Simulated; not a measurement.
A structure of TaS2-1T on TaS2-1T (facing S atop S, which symmetry holds and which is mostly a maximum against sliding) off equilibrium:

```yaml
crystal:
  lattice:
    - [3.34533, 0.00000, 0.00000]
    - [-1.67267, 2.89714, 0.00000]
    - [0.00000, 0.00000, 26.73400]
  atoms:
    - { symbol: S, position: [0.66667, 0.33333, 0.33665] }
    - { symbol: Ta, position: [0.00000, 0.00000, 0.38934] }
    - { symbol: S, position: [0.33333, 0.66667, 0.44203] }
    - { symbol: S, position: [0.33333, 0.66667, 0.55799] }
    - { symbol: Ta, position: [0.66667, 0.33333, 0.61068] }
    - { symbol: S, position: [0.00000, 0.00000, 0.66337] }
```

All values below come from PBE+D3(BJ) (plane waves to 420 eV, PAW). No spin–orbit coupling; the runs are not spin-polarised. Its k-point mesh 15×15×1, Fermi–Dirac width 0.05 eV. A dipole correction is on.

Q: What forces act on the atoms (eV/Å, in the order given)?

A: 
```csv
atom,Fx,Fy,Fz
S1,0.000,0.000,-2.340
Ta2,0.000,0.000,0.131
S3,0.000,0.000,2.078
S4,0.000,0.000,-2.078
Ta5,0.000,0.000,-0.131
S6,0.000,0.000,2.340
```
